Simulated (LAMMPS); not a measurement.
Symmetric tilt boundaries about [001] in Mo (bcc) at 0 K, each the lowest of many starting structures.

All values are model results, not measurements: machine-learned potential (static), pair style snap, file Mo_Zuo_JPCA2020.quadratic.snap; code LAMMPS.

```csv
rotation (°),Σ,plane
22.6,13,(510)
28.1,17,(410)
36.9,5,(310)
53.1,5,(210)
67.4,13,(320)
73.7,25,(430)
```

**Question.** Which of these boundaries has the lowest energy, and what is it?

**Answer.** The one at 73.7°, Σ25 on (430), with 1.65 J/m².
